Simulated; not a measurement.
**Band gap of PbTe (Fm-3m, No. 225; start mp-1079574) at several levels of theory**

No measured value is used here.

| level (code) | value (eV) | cell (Å³/atom) |
|---|---|---|
| LDA | 0.57 | 32.46 |
| PBE | 0.83 | 35.44 |
| PBEsol | 0.65 | 33.43 |
| PBE-D3(BJ) | 0.74 | 33.84 |
| PBE-D4 | 0.74 | 33.88 |

Computed values are for a static lattice. Levels without +SOC have no spin–orbit coupling; where heavier elements are present it shifts gaps, mostly down, and can invert bands.  LDA, PBE, PBEsol, PBE-D3(BJ), PBE-D4: the gap is read on the k mesh or supercell of the run alone and can be too large. LDA, PBE, PBEsol, PBE-D3(BJ), PBE-D4: the relaxation could not lower the start's symmetry, so the cell can be a saddle point above a distorted one. Each level is taken at its own relaxed cell; the PBE cell keeps a very slight Pnma distortion of the rock-salt structure. With dispersion added (PBE-D3(BJ), PBE-D4), a distance can lie near a switch of the dispersion term, which can move the cell. The program's density-functional and Hartree–Fock values are scalar-relativistic unless marked +SOC, with PAW data made under PBE.

A start named mp-… is a Materials Project structure, which can be a computed phase never made.

The program is a code for electronic structure.
